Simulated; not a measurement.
The parent structure is BaCd₂P₂ (space group P-3m1, No. 164; a = 4.368 Å, c = 7.468 Å; a cell from a computed database, its experimental status unchecked).

Levels (PAW): PBEsol (420 eV, spin-orbit coupling left out); r2SCAN (500 eV, without spin-orbit coupling); HSE06 (420 eV, no spin-orbit coupling).

One geometry, relaxed with PBEsol, under each level:

| level | band gap | lowest conduction level above the VBM at special points | pressure |
|---|---|---|---|
| PBEsol | 0.77 eV | A 0.77 eV; Γ 0.83 eV; L 1.02 eV; M 1.03 eV | 0.00 GPa |
| r2SCAN | 1.21 eV | A 1.21 eV; Γ 1.36 eV; L 1.39 eV; M 1.36 eV | 2.58 GPa |
| HSE06 | [?] | [?] | – |

### Question
Give the withheld HSE06 results.

### Answer

- HSE06, band gap: 1.60 eV
- HSE06, lowest conduction level above the VBM at special points: A 1.60 eV; Γ 1.65 eV; L 1.69 eV

Single points use the geometry relaxed with PBEsol. Their cutoffs differ, which shifts pressures a little. HSE06 gaps are upper bounds (no full band path). No phonon test of stability was made.
